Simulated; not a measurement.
# Point defect S vacancy + S vacancy in monolayer 1H WS2

All values below come from PBE, PAW (plane waves to 420 eV). Details: 48-site cell; 3×3×1 Γ-centred k-points; start: the S site; S 3.19 Å away; no spin–orbit coupling; finite-size errors of tenths of an eV; relaxed from one start, so a lower configuration may exist.

Neighbours after relaxation, in Å: of the emptied site: W 2.42, W 2.42, W 2.51; of the emptied site: W 2.42, W 2.42, W 2.51.

Formation energies E_f are those of the neutral cell. Chemical conditions: S-rich (Δμ(S) = 0.00 eV; only phases computed here count, gases as isolated molecules at 0 K); W-rich (Δμ(S) = -1.26 eV; only phases computed here count, gases as isolated molecules at 0 K). Reference phases: S: S8 molecule in a box.

The name describes the start; the neighbours show where the atoms ended.

```
charge         moment (μB)  point group  largest move off a lattice site (Å)  E_f, S-rich (eV)  E_f, W-rich (eV)
------  ------------------  -----------  -----------------------------------  ----------------  ----------------
0       not spin-polarised           Cs                                 0.24              5.73              3.21
```

Point groups are those of the whole cell at tolerances of 0.03 and 0.1 Å ("near" where only the looser one holds); none is given for unsettled states.

All states together cost around 30 core-minutes (rough).
